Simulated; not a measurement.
**BP, response to strain**

The reference is BP in the zinc blende structure (space group F-43m, No. 216; a = 4.548 Å). Axes: x, y, z lie along the cube axes.

Strains are applied to the cell and any free atomic positions relax; under biaxial strain the out-of-plane vector relaxes too; under stress the whole cell relaxes.

Level of theory: DFT with PBE, PAW potentials and a 420 eV plane-wave cutoff, scalar-relativistic without spin-orbit coupling, earlier PAW set.

Notes on the quantities. energy relative to the base: free energy F; pressure: mean of the normal stresses, compression positive.

```json
[
 {"variant": "base", "energy relative to the base": "0 meV/atom", "pressure": "0.00 GPa", "gap character": "indirect, Γ → Γ–X (83 % along)"},
 {"variant": "biaxial strain +1.63 %, plane normal [001], relaxed out of plane", "energy relative to the base": "+7.2 meV/atom", "pressure": "-3.91 GPa", "gap character": "indirect, Γ → k = (0, 0, 0.417) in the run's primitive reciprocal basis"},
 {"variant": "isotropic strain −3.43 %", "energy relative to the base": "+69 meV/atom", "pressure": "20.67 GPa", "gap character": "–"},
 {"variant": "isotropic strain +0.54 %", "energy relative to the base": "+1.5 meV/atom", "pressure": "-2.54 GPa", "gap character": "indirect, Γ → Γ–X (83 % along)"},
 {"variant": "isotropic strain +0.93 %", "energy relative to the base": "+4.5 meV/atom", "pressure": "-4.27 GPa", "gap character": "indirect, Γ → Γ–X (83 % along)"},
 {"variant": "uniaxial strain ε_yy = −1.46 %", "energy relative to the base": "+2.7 meV/atom", "pressure": "2.45 GPa", "gap character": "indirect, Γ → k = (0.417, 0, 0.417) in the run's primitive reciprocal basis"},
 {"variant": "uniaxial strain ε_zz = −0.58 %", "energy relative to the base": "…", "pressure": "…", "gap character": "indirect, Γ → k = (0.417, 0.417, 0) in the run's primitive reciprocal basis"},
 {"variant": "tensor shear ε_xy = +2.85 %", "energy relative to the base": "+22 meV/atom", "pressure": "0.39 GPa", "gap character": "indirect, Γ → X"},
 {"variant": "uniaxial stress, 1 GPa tension along z", "energy relative to the base": "+0.1 meV/atom", "pressure": "–", "gap character": "indirect, Γ → k = (0, 0.417, 0.417) in the run's primitive reciprocal basis"},
 {"variant": "tensor shear ε_xy = −1.08 %", "energy relative to the base": "+3.2 meV/atom", "pressure": "0.06 GPa", "gap character": "indirect, Γ → k = (0.417, 0.417, 0) in the run's primitive reciprocal basis"}
]
```

What belongs in the blanks?


- uniaxial strain ε_zz = −0.58 %, energy relative to the base: +0.4 meV/atom
- uniaxial strain ε_zz = −0.58 %, pressure: 0.95 GPa

Stability under load was not tested beyond the relaxation. Labels are those of the standard path for the cell's own space group.
